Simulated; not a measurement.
Base system: AlAs in the zinc blende structure (space group F-43m, No. 216; a = 5.678 Å).

The values are results of r2SCAN/PAW, spin-orbit coupling left out, not measurements.

Carriers are added at fixed cell with a uniform background; the Fermi–Dirac width is that of 300 K.

One change was made to it. Results:

| quantity | base | after |
|---|---|---|
| gap between the host's bands | 1.82 eV | 1.99 eV |
| Fermi level relative to the doped band's edge (positive inside the band; to 0.05 eV) | – | +0.50 eV |
| gap character | indirect, Γ → X | indirect, Γ → X |

Which change produced these results?
A) holes 5.0×10^21 cm⁻³
B) holes 2.0×10^21 cm⁻³
C) holes 7.0×10^20 cm⁻³
D) electrons 7.0×10^21 cm⁻³

A, holes 5.0×10^21 cm⁻³. For comparison, the gap between the host's bands in the other runs: holes 2.0×10^21 cm⁻³ gives 1.89 eV; electrons 7.0×10^21 cm⁻³ gives 1.71 eV; holes 7.0×10^20 cm⁻³ gives 1.84 eV.

Charged cell with a jellium background: band edges are those of the host's band count, energies are not comparable with the neutral cell, and many-body gap narrowing is missing. No phonon test of stability was made.
